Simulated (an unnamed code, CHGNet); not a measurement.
## Hf2Si (I4/mcm, No. 140, 6 atoms in the cell; start mp-9938): properties by level of theory

```
level (code)         equilibrium lattice constant a (Å)  c axis length (Å)  formation enthalpy (eV/atom)
-------------------  ----------------------------------  -----------------  ----------------------------
CHGNet 0.3.0                                      6.443              5.443                        -0.715
CHGNet-r²SCAN                                       [?]              5.536                           [?]
PBE (unnamed code)                                      6.583              5.194                        -0.739
PBEsol (unnamed code)                                     [?]              5.143                           [?]
PBE-D3(BJ) (unnamed code)                                 [?]              5.143                           [?]
```

### Question
What belongs in the gaps?

### Answer

- CHGNet-r²SCAN, equilibrium lattice constant a (Å): 6.376
- CHGNet-r²SCAN, formation enthalpy (eV/atom): -0.785
- PBEsol (unnamed code), equilibrium lattice constant a (Å): 6.511
- PBEsol (unnamed code), formation enthalpy (eV/atom): -0.797
- PBE-D3(BJ) (unnamed code), equilibrium lattice constant a (Å): 6.518
- PBE-D3(BJ) (unnamed code), formation enthalpy (eV/atom): -0.807

Caveats: the energies of CHGNet 0.3.0 can hold anion corrections fitted to measured formation enthalpies (CHGNet 0.3.0); the relaxation could not lower the start's symmetry, so the cell can be a saddle point above a distorted one (CHGNet 0.3.0, CHGNet-r²SCAN, PBE, PBEsol, PBE-D3(BJ)). The unnamed code's density-functional and Hartree–Fock values are scalar-relativistic unless marked +SOC, with PAW data made under PBE.

A start named mp-… is a Materials Project structure, which need not be a measured phase.
